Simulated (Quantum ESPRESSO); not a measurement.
A self-consistent single point of a sheet of SnS2 (3 atoms in the cell) with Quantum ESPRESSO.

Computed with PW91, GBRV 1.5 ultrasoft (PBE) pseudopotentials (plane waves; Quantum ESPRESSO 7.5).

```
CELL_PARAMETERS angstrom
      3.52403     0.00000     0.00000
     -1.76201     3.05190     0.00000
      0.00000     0.00000    16.93630
ATOMIC_POSITIONS crystal
  Sn 0.00000 0.00000 0.50000
  S  0.33333 0.66667 0.58669
  S  0.66667 0.33333 0.41331
```

Reference input (self-consistent single point, DFT, PBE, plane waves, GBRV 1.5 ultrasoft (PBE) pseudopotentials): ecutwfc = 40 Ry; ecutrho = 200 Ry; occupations = smearing; smearing = fd; degauss = 0.0073499 Ry; potentials = {Sn: sn_pbe_v1.4.uspp.F.UPF, S: s_pbe_v1.4.uspp.F.UPF}; K_POINTS = automatic 9 9 1 0 0 0; conv_thr = 1e-10 Ry; mixing_beta = 0.3. This run's input differs from it in these lines:

```diff
@@ -19,2 +19,3 @@
   degauss = 0.0073499
+  input_dft = 'pw91'
 /
```

Log, with long lists cut:

```
     Self-consistent Calculation

     iteration #  1     ecut=    40.00 Ry     beta= 0.30

     negative rho (up, down):  2.125E-05 0.000E+00

     total energy              =    -207.72544561 Ry
     estimated scf accuracy    <       0.50658036 Ry

     iteration #  2     ecut=    40.00 Ry     beta= 0.30

     negative rho (up, down):  9.746E-06 0.000E+00

     total energy              =    -207.74595534 Ry
     estimated scf accuracy    <       0.10547254 Ry

     iteration #  3     ecut=    40.00 Ry     beta= 0.30

     negative rho (up, down):  1.202E-05 0.000E+00

     total energy              =    -207.75987925 Ry
     estimated scf accuracy    <       0.01255951 Ry

   [... 11 blocks of this kind left out ...]

     iteration # 15     ecut=    40.00 Ry     beta= 0.30

     negative rho (up, down):  3.706E-05 0.000E+00

     total energy              =    -207.76253461 Ry
     estimated scf accuracy    <          2.0E-10 Ry

     iteration # 16     ecut=    40.00 Ry     beta= 0.30

     negative rho (up, down):  3.779E-05 0.000E+00
     End of self-consistent calculation

     the Fermi energy is    -0.8560 ev

!    total energy              =    -207.76253457 Ry
     estimated scf accuracy    <          1.3E-11 Ry
     smearing contrib. (-TS)   =      -0.00000582 Ry
     internal energy E=F+TS    =    -207.76252876 Ry

     convergence has been achieved in  16 iterations

     negative rho (up, down):  3.779E-05 0.000E+00

     Forces acting on atoms (cartesian axes, Ry/au):

     atom    1 type  1   force =     0.00000000    0.00000000    0.00000000
     atom    2 type  2   force =     0.00000000    0.00000000    0.03557855
     atom    3 type  2   force =     0.00000000    0.00000000   -0.03557855

     Total force =     0.050316     Total SCF correction =     0.000011

     negative rho (up, down):  3.779E-05 0.000E+00
          total   stress  (Ry/bohr**3)                   (kbar)     P=       35.55
   0.00028296  -0.00000000  -0.00000000           41.62       -0.00       -0.00
  -0.00000000   0.00028296  -0.00000000           -0.00       41.62       -0.00
  -0.00000000  -0.00000000   0.00015917           -0.00       -0.00       23.41

   JOB DONE.
```

The run converged in 16 iterations. Against the reference run the largest force moves little (0.910 to 0.915 eV/Å) and the gap on the mesh goes from 1.731 to 1.705 eV.

The starting cell was generated: these elements placed on a structure prototype, without a prior relaxation; it need not be a known phase or ordering of this composition. Its lattice was rescaled in the plane by a random factor within 2.5 % of one.

Cost on one core of a shared machine: roughly 60 s.
